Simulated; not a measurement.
Short convergence ladders for the (100) slab of MgH2 (cut from a parent of space group no. 136; 12 atoms in the cell)

```yaml
crystal:
  lattice:
    - [4.53356, 0.00000, 0.00000]
    - [0.00000, 3.02906, 0.00000]
    - [0.00000, 0.00000, 22.57749]
  atoms:
    - { symbol: Mg, position: [0.00000, 0.00000, 0.44980] }
    - { symbol: Mg, position: [0.50000, 0.50000, 0.34940] }
    - { symbol: H, position: [0.30400, 0.00000, 0.31004] }
    - { symbol: H, position: [0.19600, 0.50000, 0.41044] }
    - { symbol: H, position: [0.80400, 0.50000, 0.48916] }
    - { symbol: H, position: [0.69600, 0.00000, 0.38876] }
    - { symbol: Mg, position: [0.00000, 0.00000, 0.65060] }
    - { symbol: Mg, position: [0.50000, 0.50000, 0.55020] }
    - { symbol: H, position: [0.30400, 0.00000, 0.51084] }
    - { symbol: H, position: [0.19600, 0.50000, 0.61125] }
    - { symbol: H, position: [0.80400, 0.50000, 0.68996] }
    - { symbol: H, position: [0.69600, 0.00000, 0.58956] }
```

Base method: PBE, PAW files (plane waves).

Base settings: basis.ecutwfc = 420 eV; kpoints.mp_grid.grid = 5 7 1; hamiltonian.xc = pbe; hamiltonian.pseudopotentials = {kind: paw} (the program's default PAW files); scf.occupations.method = fermi_dirac; scf.occupations.width = 0.01 eV.

The count of work is k-points × plane waves × bands × iterations; it is no time. 

**The k-point mesh**

Only quantities that move along the ladder and can be compared are tabulated.

```csv
kpoints.mp_grid.grid,free energy less the last step's (meV/atom),largest difference of a force vector from the last step's (eV/Å),gap on the mesh (eV),count of work / last
2 2 1,43.30,0.165,3.303,0.045
2 3 1,5.51,0.053,3.860,0.045
3 4 1,0.25,0.012,3.294,0.068
4 5 1,0.05,0.003,3.602,0.10
4 6 1,0.05,0.001,3.331,0.14
5 7 1,0.00,0.000,3.360,0.14
5 8 1,0.00,0.000,3.288,0.17
6 9 1,0.00,0.000,3.276,0.23
7 11 1,0.00,0.000,3.280,0.27
9 13 1,0.00,0.000,3.240,0.40
10 15 1,0.00,0.000,3.233,0.55
12 17 1,0.00,0.000,3.236,0.72
14 20 1,0.00,0.000,3.243,1.0
```

Coarsest kpoints.mp_grid.grid that holds the forces within 0.02 eV/Å of the last step, with all finer ones: 3 4 1, at 0.068 of the last step's count of work; the step before is off by 0.053 eV/Å.

Coarsest kpoints.mp_grid.grid that holds the free energy within 1 meV/atom of the last step, with all finer ones: 3 4 1, at 0.068 of the last step's count of work; the step before is off by 5.5 meV/atom.

The gap on the mesh jumps up and down from mesh to mesh; it is no smooth measure of convergence.

**The depth of the slab**

On a (100) slab of MgH2 (cut from a parent of space group no. 136; 6 atoms in the cell), and deeper slabs.

The mesh stays at the base's, so the ladder's end is converged at best in this setting alone.

Only quantities that move along the ladder and can be compared are tabulated.

```tsv
atoms	gap on the mesh (eV)	count of work / last
6	3.348	0.057
12	3.360	0.16
18	3.413	0.30
24	3.439	0.46
30	3.412	0.74
36	3.407	1.0
```

Smallest size that holds the gap on the mesh within 0.02 eV of the last step, with all finer ones: 30; the step before is off by 0.031 eV.

On the base run: the starting cell has typed, rounded lattice constants, without a prior relaxation at this level. The slab is cut from that crystal, and its faces are unrelaxed. Its lattice was rescaled by up to half a per cent. Another mesh or the band path of this cell gives a smaller gap, so this value is not converged in the mesh.

Keys are those of the program.
